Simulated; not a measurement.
Take KNbO3 in the cubic perovskite structure (space group Pm-3m, No. 221; a = 4.026 Å) as the base. Axes: x, y, z lie along the cube axes.

(Cell as relaxed with PBE.)

Levels (PAW): PBE (420 eV, no SOC); PBEsol (420 eV, no SOC).

Each level relaxes its own structure.

```json
[
 {"base": "volume per atom", "PBE": "13.06 Å³", "PBEsol": "12.67 Å³"},
 {"base": "lattice parameter a", "PBE": "4.026 Å", "PBEsol": "3.986 Å"},
 {"base": "band gap", "PBE": "1.53 eV", "PBEsol": "1.53 eV"}
]
```

The change: uniaxial strain ε_zz = −0.45 %, all other strain components held at zero; the atoms relax in the strained cell.

```tsv
quantity	PBE	PBEsol
band gap	1.53 eV	[?]
smallest direct gap	2.19 eV	[?]
shortest interatomic distance	2.004 Å	[?]
pressure (mean of the normal stresses, compression positive)	0.81 GPa	[?]
```

Problem. Given the PBE results, estimate those of PBEsol.

Solution. 
- band gap, PBEsol: 1.53 eV
- smallest direct gap, PBEsol: 2.18 eV
- shortest interatomic distance, PBEsol: 1.984 Å
- pressure (mean of the normal stresses, compression positive), PBEsol: 0.87 GPa

PBE's shortest interatomic distance lies 0.020 Å above PBEsol's (1.0 %); PBE's pressure lies 0.06 GPa below PBEsol's; the two agree on the band gap. Neither level is exact; PBEsol is the comparison here, not a measurement.

Whether these cells are dynamically stable was not tested. Many cubic perovskites are stable only at high temperature; tilts and polar distortions were not tested. This is not the structure that KNbO3 has at room temperature and ambient pressure.
